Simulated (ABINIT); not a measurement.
Input and output of a self-consistent single point for Ti (P-3m1, 2 atoms in the cell) (ABINIT).

Level of theory: LDA (PW92), norm-conserving pseudopotentials (PseudoDojo nc-sr-04 LDA standard) (plane waves; ABINIT).

```
Ti
1.0
    1.46762    -2.54200     0.00000
    1.46762     2.54200     0.00000
    0.00000     0.00000     4.65660
Ti
2
Direct
  0.33333   0.66667   0.26074
  0.66667   0.33333   0.75000
```

Reference input (self-consistent single point, DFT, LDA (PW92), plane waves, norm-conserving pseudopotentials (PseudoDojo nc-sr-04 LDA standard)): pseudos = [Ti.upf]; ecut = 42 Ha; occopt = 3; tsmear = 0.00367493 Ha; ngkpt = 6 6 3; nshiftk = 1; shiftk = 0 0 0; potentials = PseudoDojo nc-sr-04 LDA standard; nband = 17; kptopt = 2; nstep = 60; tolvrs = 1e-12. This run's input differs from it in these lines:

```diff
@@ -20,3 +20,3 @@
 tsmear 0.00367493
-nband 17
+nband 12
 kptopt 2
```

The program printed (abridged):

```
--- !BeginCycle
solver: {iscf: 7, nstep: 60, nline: 4, wfoptalg: 0, }
tolerances: {tolvrs: 1.00E-12, }
...

     iter   Etot(hartree)      deltaE(h)  residm     vres2
 ETOT  1  -118.45563202738    -1.185E+02 1.019E-01 1.424E+02
 ETOT  2  -118.63013196015    -1.745E-01 3.011E-02 1.452E+02
 ETOT  3  -118.66343359271    -3.330E-02 9.591E-03 3.622E+01
 ETOT  4  -118.67401980435    -1.059E-02 6.623E-03 2.530E+00
 ETOT  5  -118.67848288583    -4.463E-03 3.731E-03 5.779E-01
   [... 51 lines left out ...]
 ETOT 57  -118.68474364133    -6.920E-07 3.552E-06 8.933E-05
 ETOT 58  -118.68474426013    -6.188E-07 9.709E-06 1.606E-04
 ETOT 59  -118.68474485340    -5.933E-07 3.054E-06 1.194E-04
 ETOT 60  -118.68474538898    -5.356E-07 8.357E-06 1.102E-04

 Cartesian components of stress tensor (hartree/bohr^3)
  sigma(1 1)=  2.38664492E-04  sigma(3 2)= -1.30074019E-06
  sigma(2 2)=  2.72725034E-04  sigma(3 1)=  2.44605955E-07
  sigma(3 3)=  2.78795634E-04  sigma(2 1)=  3.95802330E-06
 scprqt:  WARNING -
  nstep=   60 was not enough SCF cycles to converge;
  potential residual=  1.102E-04 exceeds tolvrs=  1.000E-12

 ----iterations are completed or convergence reached----

 reduced coordinates (array xred) for    2 atoms
       0.333333334797      0.666666669564      0.260737001141
       0.666666669564      0.333333334797      0.750000003281
   [... lines left out ...]
 Fermi (or HOMO) energy (eV) =  12.92137   Average Vxc (eV)= -11.88465
   [... lines left out ...]
 prteigrs : prtvol=0 or 1, do not print more k-points.

--- !EnergyTerms
kinetic             :  4.69824679163087E+01
hartree             :  2.42442111516656E+01
xc                  : -1.72441996809893E+01
Ewald energy        : -8.49350248714438E+01
psp_core            :  3.03875047544491E+00
local_psp           : -9.13971360649559E+01
non_local_psp       :  6.26185684987482E-01
internal            : -1.18684745388982E+02
'-kT*entropy'       : -3.62689854640362E-14
total_energy        : -1.18684745388982E+02
total_energy_eV     : -3.22957616510597E+03
band_energy         : -1.46533184121861E+01
...

-Cartesian components of stress tensor (GPa)         [Pressure= -7.7493E+00 GPa]
- sigma(1 1)=  7.02175059E+00  sigma(3 2)= -3.82690912E-02
- sigma(2 2)=  8.02384618E+00  sigma(3 1)=  7.19655444E-03
- sigma(3 3)=  8.20244935E+00  sigma(2 1)=  1.16449046E-01

 Calculation completed.
```

The run ended unconverged after 60 iterations. Its 12 bands just hold the cell's 24 electrons, so every band is forced full at every k-point, though Ti is a metal and needs partly filled bands. The printed energy, Fermi energy and stress are therefore not those of the metal's ground state. 

The starting cell has typed, rounded lattice constants, without a prior relaxation at this level. Its lattice was rescaled by up to half a per cent. One atom was moved a little off its site on purpose.

Cost on one core of a shared machine: roughly 7 min.
